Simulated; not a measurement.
**Step by step: energy to turn polyacetylene, HC (Pnma), into free benzene molecules, per molecule**

Subject: the energy to turn polyacetylene, HC (Pnma), into free benzene molecules (C6H6), per molecule. This is a chemical reaction that breaks and forms C–C bonds, not a lattice energy. Reaction: 6 HC (Pnma) → C6H6 (gas).

HC (Pnma), 8 atoms in the cell; packed chains of trans-polyacetylene, in a structure built by hand that this text hasn't matched to a measured one. The C–C bonds along the chain relaxed to all but equal lengths, whereas those of real trans-polyacetylene alternate. Conventional cell: a = 7.1763 Å, b = 2.4666 Å, c = 3.9394 Å, α = β = γ = 90.00°.

An isolated benzene molecule, C6H6 (singlet), in a box of 15 × 16 × 12 Å.

The program with PAW potentials; structures come from PBE+D3(BJ) relaxations, nuclei static, no net charge. The program runs with its default PAW set. Other levels take these structures, unless marked own geometry. The PBE column keeps the lattice relaxed with PBE+D3(BJ) but leaves out dispersion, which helps to hold the packed chains together; r2SCAN+D4 has its own relaxed lattice. A dispersion term (D3(BJ), or D4 for r2SCAN) was computed beside these levels and is taken off wherever the name lacks it.

Total energies of the cells in eV, at zero smearing width. They compare only within one column; the weights balance every element.

| cell | atoms | weight | PBE | r2SCAN+D4 (own geometry) |
|---|---|---|---|---|
| HC (Pnma) | 8 | −3/2 | -1067.07810 | -1070.56060 |
| C6H6 (gas) | 12 | +1 | -1601.24190 | -1605.85535 |

PBE: − 3/2 × (-1067.07810) + (-1601.24190) = -0.625 eV.

r2SCAN+D4 (own geometry): − 3/2 × (-1070.56060) + (-1605.85535) = -0.014 eV.

What follows from the PBE value: Per mole of the reaction as written, -0.625 eV × 96.485 = -60.3 kJ.
